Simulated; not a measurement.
Base system: ZnS in the zinc blende structure (space group F-43m, No. 216; a = 5.4434 Å). Axes: x, y, z lie along the cube axes.

Method: PBE, PAW, cutoff 420 eV, no SOC.

Before the change:

- Band gap: 2.02 eV

Modification: a free-standing slab of 1 layer (2 atoms, 2 a layer) is cut normal to [110], with 15 Å of vacuum and the in-plane cell held at bulk.

What does the calculation give for the band gap after the change?

The band gap goes up by 0.338 eV, from 2.02 eV to 2.35 eV.

How does this affect the gap character?

The gap character amounts to indirect, U → Γ.

Stability against distortions was not tested. Labels are those of the standard path for the cell's own space group.
